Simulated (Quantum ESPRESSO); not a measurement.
Quantum ESPRESSO run on KF (Fm-3m, 2 atoms in the cell): zone-centre phonon calculation.

Computed with PBE, PseudoDojo standard norm-conserving (PBE) pseudopotentials (plane waves; Quantum ESPRESSO).

```xyz
2
Lattice="0.0000 2.6884 2.6884 2.6884 0.0000 2.6884 2.6884 2.6884 0.0000" Properties=species:S:1:pos:R:3 pbc="T T T"
K      0.0000     0.0000     0.0000
F      2.6884     2.6884     2.6884
```

Reference input (self-consistent single point, DFT, PBE, plane waves, PseudoDojo standard norm-conserving (PBE) pseudopotentials): ecutwfc = 85 Ry; occupations = smearing; smearing = fd; degauss = 0.0036749 Ry; potentials = {K: K.upf, F: F.upf}; K_POINTS = automatic 8 8 8 0 0 0; conv_thr = 1e-08 Ry. This run's input differs from it in these lines:

```diff
@@ -13,8 +13,7 @@
     ecutwfc = 85,
-    occupations = 'smearing',
-    smearing = 'fd',
-    degauss = 0.0036749,
+    occupations = 'fixed',
+    nbnd = 10,
 /
 &ELECTRONS
-    conv_thr = 1e-8,
+    conv_thr = 7.3e-05,
 /
```

Step 2 (ph.x):

```fortran
phonons at the zone centre
&INPUTPH
    prefix = 'run',
    outdir = './tmp',
    tr2_ph = 1.0d-14,
    fildyn = 'dyn.G',
    epsil = .true.,
/
0.0 0.0 0.0
```

Step 3 (dynmat.x):

```fortran
&INPUT
    fildyn = 'dyn.G',
    asr = 'simple',
/
```

The program printed (abridged):

Output of step 1:

```
     Self-consistent Calculation

     iteration #  1     ecut=    85.00 Ry     beta= 0.70

     total energy              =    -109.52078210 Ry
     estimated scf accuracy    <       0.27913736 Ry

     iteration #  2     ecut=    85.00 Ry     beta= 0.70

     total energy              =    -109.57355103 Ry
     estimated scf accuracy    <       0.34449723 Ry

     iteration #  3     ecut=    85.00 Ry     beta= 0.70

     total energy              =    -109.64844598 Ry
     estimated scf accuracy    <       0.00237280 Ry

     iteration #  4     ecut=    85.00 Ry     beta= 0.70

     total energy              =    -109.64931653 Ry
     estimated scf accuracy    <       0.00028776 Ry

     iteration #  5     ecut=    85.00 Ry     beta= 0.70
     End of self-consistent calculation

     highest occupied, lowest unoccupied level (ev):     1.3912    7.5053

!    total energy              =    -109.64933151 Ry
     estimated scf accuracy    <       0.00002294 Ry

     convergence has been achieved in   5 iterations

     Forces acting on atoms (cartesian axes, Ry/au):

     atom    1 type  1   force =     0.00000000   -0.00000000    0.00000000
     atom    2 type  2   force =     0.00000000    0.00000000    0.00000000

     Total force =     0.000000     Total SCF correction =     0.000000

          total   stress  (Ry/bohr**3)                   (kbar)     P=       11.50
   0.00007815  -0.00000000  -0.00000000           11.50       -0.00       -0.00
  -0.00000000   0.00007815  -0.00000000           -0.00       11.50       -0.00
  -0.00000000  -0.00000000   0.00007815           -0.00       -0.00       11.50

   JOB DONE.
```

Output of step 2:

```
     Reading xml data from directory:

     ./tmp/run.save/

     G-vector sticks info
     --------------------
     sticks:   dense  smooth     PW     G-vecs:    dense   smooth      PW
     Sum        1213    1213    361                27725    27725    4477

     Reading collected, re-writing distributed wavefunctions in ./tmp/

     Number and degeneracy of irreps per q-point
       N         xq(1)         xq(2)         xq(3)   N irreps
       1   0.000000000   0.000000000   0.000000000       2
        3   3

     Calculation of q =    0.0000000   0.0000000   0.0000000

     phonons at the zone centre

     bravais-lattice index     =            0
     lattice parameter (alat)  =       7.1846  a.u.
     unit-cell volume          =     262.2383 (a.u.)^3
   [... lines left out ...]

     ./F.upf
     Pseudo is Norm-conserving + core correction, Zval =  7.0
     Using radial grid of  832 points,  5 beta functions with:

     Mode symmetry, O_h (m-3m)  point group:

     Electric field:
     Dielectric constant
     Born effective charges as d Force / d E

     Atomic displacements:
     There are    2 irreducible representations

     Representation     1      3 modes -  To be done

     Representation     2      3 modes -  To be done

     Alpha used in Ewald sum =   2.8000
     Electric Fields Calculation

      iter #   1   av.it.:   6.4
      thresh= 1.000E-02 alpha_mix =  0.700 |ddv_scf|^2 =  3.529E-08

      iter #   2   av.it.:  12.5
      thresh= 1.879E-05 alpha_mix =  0.700 |ddv_scf|^2 =  5.519E-09

   [... 3 blocks of this kind left out ...]

      iter #   6   av.it.:  12.3
      thresh= 2.247E-08 alpha_mix =  0.700 |ddv_scf|^2 =  7.359E-16

     End of electric fields calculation
          Dielectric constant in cartesian axis

          (       1.965257319      -0.000000000       0.000000000 )
          (      -0.000000000       1.965257319      -0.000000000 )
          (       0.000000000      -0.000000000       1.965257319 )

          Effective charges (d Force / dE) in cartesian axis without acoustic sum rule applied (asr)

           atom    1  K     Mean Z*:        1.12790
      Ex  (        1.12790        0.00000        0.00000 )
      Ey  (        0.00000        1.12790        0.00000 )
      Ez  (        0.00000        0.00000        1.12790 )
           atom    2  F     Mean Z*:       -1.12187
      Ex  (       -1.12187        0.00000       -0.00000 )
      Ey  (        0.00000       -1.12187       -0.00000 )
      Ez  (        0.00000       -0.00000       -1.12187 )

          Effective charges Sum: Mean:        0.00603
   [... lines left out ...]
     freq (    3) =      -0.641794 [THz] =     -21.407943 [cm-1]
     freq (    4) =      10.351359 [THz] =     345.284181 [cm-1]
     freq (    5) =      10.351359 [THz] =     345.284181 [cm-1]
     freq (    6) =      10.351359 [THz] =     345.284181 [cm-1]
 **************************************************************************

     Mode symmetry, O_h (m-3m)  point group:

     freq (   1-   3) =        -21.4  [cm-1]   --> T_1u G_15  G_4- I
     freq (   4-   6) =        345.3  [cm-1]   --> T_1u G_15  G_4- I
   JOB DONE.
```

Output of step 3:

```
     diagonalizing the dynamical matrix ...

 q =      0.00000000     0.00000000     0.00000000
 **************************************************************************
     freq (    1) =       0.000000 [THz] =       0.000000 [cm-1]
 (  0.000000   0.000000     0.707107   0.000000     0.000000   0.000000   )
 (  0.000000   0.000000     0.707107  -0.000000     0.000000   0.000000   )
     freq (    2) =       0.000000 [THz] =       0.000000 [cm-1]
 (  0.000000   0.000000     0.000000   0.000000     0.707107   0.000000   )
 (  0.000000   0.000000     0.000000   0.000000     0.707107   0.000000   )
     freq (    3) =       0.000000 [THz] =       0.000001 [cm-1]
 ( -0.707107   0.000000     0.000000   0.000000     0.000000   0.000000   )
 ( -0.707107   0.000000     0.000000   0.000000     0.000000   0.000000   )
     freq (    4) =       5.215018 [THz] =     173.954281 [cm-1]
 (  0.437049   0.000000     0.000000   0.000000     0.000000   0.000000   )
 ( -0.899438   0.000000     0.000000   0.000000     0.000000   0.000000   )
     freq
     Polarizability (A^3 units)
     multiply by 0.756571 for Clausius-Mossotti correction
         2.984921   -0.000000    0.000000
        -0.000000    2.984921   -0.000000
         0.000000   -0.000000    2.984921

     IR activities are in (D/A)^2/amu units

# mode   [cm-1]    [THz]      IR
    1      0.00    0.0000    0.0000
    2      0.00    0.0000    0.0000
    3      0.00    0.0000    0.0000
    4    173.95    5.2150    2.2833
    5    173.95    5.2150    2.2833
    6    173.95    5.2150    2.2833

   JOB DONE.
```

The run met its loose threshold of 7.3e-05 Ry in 5 iterations, which is too loose for the pressure and for the raw phonon frequencies.

Summary of the result:
* **Free energy E − TS**: -1491.8552 eV
* **Top of the valence band (on the code's own zero)**: 1.39 eV
* **Gap on the k-point mesh**: 6.11 eV
* **Pressure**: 1.15 GPa (not converged: the reference input, with its threshold of 1e-08 Ry, gives 0.66 GPa)
* **Zone-centre frequencies (cm⁻¹; negative means imaginary)**: 0, 0, 0, 174, 174, 174
* **ε∞ at this k-point mesh, which may be far from converged in small-gap cells (xx, yy, zz)**: 1.97, 1.97, 1.97
* **Born charges at this mesh (mean of the diagonal, e)**: K 1.12, F -1.12

The starting cell has typed, rounded lattice constants, without a prior relaxation at this level. Its lattice was rescaled by up to half a per cent. The frequencies listed for the zone centre hold no LO-TO term. They are those after the acoustic sum rule was imposed, which moved the optical modes from 345 to 174 cm⁻¹. So large a shift means that the raw dynamical matrix breaks the sum rule badly, and the optical frequency should be checked with a tighter self-consistency threshold.
